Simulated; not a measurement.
Base system: V2O5 (space group Pmmn, No. 59; a = 3.537 Å, b = 11.515 Å, c = 4.365 Å; layered, stacked along the Cartesian z axis). Axes: x, y, z lie along a, b, c of the conventional cell.

The values are results of Kohn–Sham DFT with the PBEsol functional, run with PAW and 420 eV plane waves, no spin-orbit coupling, not measurements.

Modification: tensor shear ε_xy = +0.57 % (engineering shear γ = 0.0114), atoms relaxed at fixed cell.

Q: Predict the stress tensor and what it implies for the stiffness.

A: Stress of the strained cell less that of the base (GPa, compression positive):
```
   0.00   -0.48    0.00
  -0.48   -0.01    0.00
   0.00    0.00    0.00
```

Then −Δσ/γ with γ = 2ε = 0.0114 gives relaxed-ion elastic constants: C66 ≈ 42 GPa.

Stability against distortions was not tested. Starting moments died away for the base, as expected for V⁵⁺ with its empty d shell. The final runs are not spin-polarised. No dispersion term is included in the PBEsol runs.
